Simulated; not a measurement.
Start from Al2CdS4 (space group I-4, No. 82).

```
Al2CdS4
1.0
   -2.76063     2.76063     5.07689
    2.76063    -2.76063     5.07689
    2.76063     2.76063    -5.07689
Al Cd S
2 1 4
Direct
  0.50000   0.50000   0.00000
  0.25000   0.75000   0.50000
  0.00000   0.00000   0.00000
  0.40417   0.86393   0.99603
  0.86790   0.40814   0.00397
  0.13607   0.13210   0.54024
  0.59186   0.59583   0.45976
```

Cartesian axes are those of the cell as printed.

The values are results of PBEsol, no spin-orbit coupling, not measurements.

Base values:

| Quantity | Result |
|---|---|
| Pressure | 0.00 GPa |
| Electron mass | 0.36 mₑ along c, 0.23 mₑ across (at Γ) |
| Valley order | Γ 2.82 eV; X (0, 0, 1/2) 3.51 eV; M (1/2, 1/2, 1/2) 3.59 eV |

Perturbation: uniaxial strain ε_xx = −0.75 %, all other strain components held at zero; the atoms relax in the strained cell.

Task: How does this affect the largest internal atomic displacement?

Result: The largest internal atomic displacement is 0.010 Å.

Task: Predict the new pressure.

Result: The pressure (mean of the normal stresses, compression positive) goes from zero to 0.30 GPa.

Task: What happens to the electron mass?

Result: The electron mass changes from 0.36 mₑ along c, 0.23 mₑ across (at Γ) to 0.38 mₑ along z, 0.23 mₑ across (at Γ).

Task: Predict the new valley order.

Result: The valley order (the lowest conduction-band minima on the path, energy above the VBM, named in the base's zone) changes from Γ 2.82 eV; X (0, 0, 1/2) 3.51 eV; M (1/2, 1/2, 1/2) 3.59 eV to Γ 2.85 eV; X (1/2, 1/2, 0) 3.54 eV; X (0, 0, 1/2) 3.54 eV; M (1/2, 1/2, 1/2) 3.55 eV.

The levels and masses belong to the bands next to the band gap. Masses are band curvatures over ±0.01 Å⁻¹ around the edge. Stability against distortions was not tested.
